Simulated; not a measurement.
Step 2 of the relaxation of Al on the Si site + 1 H in 3C silicon carbide, charge 0: positions (Å) and forces (eV/Å). Computed with PBE, PAW (plane waves to 420 eV). 2×2×2 shifted k-points, no spin polarisation. The relaxation began from host sites, with small random moves. Other starts of this defect can end lower.

```
65
Lattice="8.7600 0.0000 0.0000 0.0000 0.0000 -8.7600 0.0000 8.7600 0.0000" Properties=species:S:1:pos:R:3:forces:R:3 pbc="T T T"
Al    -0.0145    -0.0063    -0.0176    0.2818    0.3744    0.5881
Si    -0.0061     2.1973    -2.1871   -0.3291    0.0247   -0.1472
Si     2.1803     2.1920     0.0308    0.3140    0.4809   -0.5133
Si     2.2508     0.0631    -2.2301   -0.6368    0.7824    0.2113
C      1.0878     3.3006    -1.1092   -0.0818   -0.3047    0.6248
C      1.0897     1.1282    -3.3183    0.0124   -0.6383    0.6111
C      3.3067     1.1211    -1.0866   -0.3139   -0.4115    0.2677
C      3.2838     3.2894    -3.2838   -0.0648    0.0845    0.1266
Si    -0.0082     4.3852     0.0148    0.0913   -0.2455   -0.2254
Si    -0.0636     6.5664    -2.2114   -0.9844   -0.5458   -0.1598
Si     2.2022     6.5498     0.0729    0.4807   -0.1068    0.3119
Si     2.1751     4.3562    -2.1734    0.2736    0.2554   -0.3626
C      1.1494     7.6043    -1.1434    1.2900   -0.7939   -1.2795
C      1.0997     5.4752    -3.2774   -0.3953    0.1503    0.1504
C      3.2742     5.4697    -1.0992   -0.0233    0.3049    0.3634
C      3.2784     7.6711    -3.2752    0.2494   -0.0200   -0.2163
Si    -0.0149    -0.0014    -4.4035    0.2426    0.6290    0.2967
Si     0.0104     2.2249    -6.5827    0.1839   -0.8759    0.1365
Si     2.1820     2.2025    -4.3719    0.1563    0.2973   -0.4861
Si     2.2081     0.0420    -6.5646   -0.7377   -0.0504   -0.0479
C      1.0819     3.3032    -5.4709    0.1971    0.0730    0.2162
C      1.1324     1.1432    -7.6714    0.0733   -0.2498    1.1135
C      3.2929     1.1144    -5.4630    0.0172   -0.1197    0.1850
C      3.2950     3.2994    -7.6494   -0.1615    0.0428   -0.1458
Si    -0.0127     4.3906    -4.3719    0.0495   -0.1543   -0.1355
Si    -0.0491     6.5993    -6.5533    0.8481   -0.7349    0.0210
Si     2.1790     6.5786    -4.3768   -0.0190    0.0252   -0.2768
Si     2.1851     4.3867    -6.5605    0.0939   -0.1535    0.0851
C      1.0722     7.6761    -5.4532    0.5807   -0.0504   -0.5943
C      1.0917     5.4613    -7.6547   -0.2354    0.4904    0.3288
C      3.2825     5.4856    -5.4686   -0.1060    0.0493    0.0374
C      3.3003     7.7001    -7.6552   -0.2753   -0.6606    0.2219
Si     4.4016    -0.0043     0.0251   -0.0792    0.4406   -0.5214
Si     4.3734     2.1993    -2.1733    0.3076    0.2774   -0.2899
Si     6.5583     2.1898     0.0121    0.7286   -0.0738   -0.7256
Si     6.5489     0.0414    -2.1899    0.5259   -0.2606    0.1850
C      5.4655     3.2992    -1.0906   -0.0339   -0.0476    0.1762
C      5.4627     1.1062    -3.2758   -0.1192    0.1345   -0.2480
C      7.6729     1.1013    -1.1336   -1.2222    0.9917   -0.4284
C      7.6465     3.3032    -3.2954    0.3200   -0.0953    0.2556
Si     4.3688     4.3916     0.0072    0.2269   -0.1924    0.0552
Si     4.3845     6.5699    -2.1869    0.1467    0.1811    0.2569
Si     6.5619     6.5633     0.0208    0.1113    0.4702    0.2174
Si     6.5555     4.3811    -2.1891   -0.0201   -0.1088    0.0416
C      5.4823     7.6779    -1.0819   -0.1331   -0.2762   -0.1974
C      5.4665     5.4844    -3.2837    0.0686    0.0350    0.0442
C      7.6265     5.4611    -1.0559    0.5382    0.3189   -0.8163
C      7.6567     7.7009    -3.3131   -0.2953   -0.5128    0.5815
Si     4.3781     0.0168    -4.3673    0.1029   -0.0655   -0.2278
Si     4.3790     2.2014    -6.5582    0.1679    0.0153   -0.1216
Si     6.5766     2.1910    -4.3830   -0.2853    0.1508    0.2106
Si     6.5811     0.0081    -6.5524    0.0924   -0.4577   -0.6761
C      5.4806     3.2866    -5.4683   -0.1696    0.1095   -0.0228
C      5.4827     1.1093    -7.6671   -0.1511   -0.2502    0.4798
C      7.6540     1.1069    -5.4706    0.3952    0.0967   -0.2413
C      7.6722     3.2842    -7.6509   -0.3811    0.2782   -0.3184
Si     4.3763     4.3893    -4.3772    0.0527   -0.1807   -0.0103
Si     4.3880     6.5668    -6.5591   -0.0940    0.2685   -0.0003
Si     6.5616     6.5721    -4.3879   -0.0198    0.0558    0.0942
Si     6.5675     4.3777    -6.5694   -0.0013    0.0410    0.1142
C      5.4642     7.6705    -5.4645    0.0396    0.1501   -0.0006
C      5.4702     5.4816    -7.6573   -0.2134   -0.2214   -0.0121
C      7.6550     5.4662    -5.4629   -0.0232    0.2143   -0.0236
C      7.6823     7.6139    -7.6533   -1.5442    0.2031    0.5299
H      1.7526    -1.8418    -1.8204   -0.1089    0.3613    0.3317
```

The cell's energy here lies 0.50 eV above the relaxed end, reached after 6 steps.
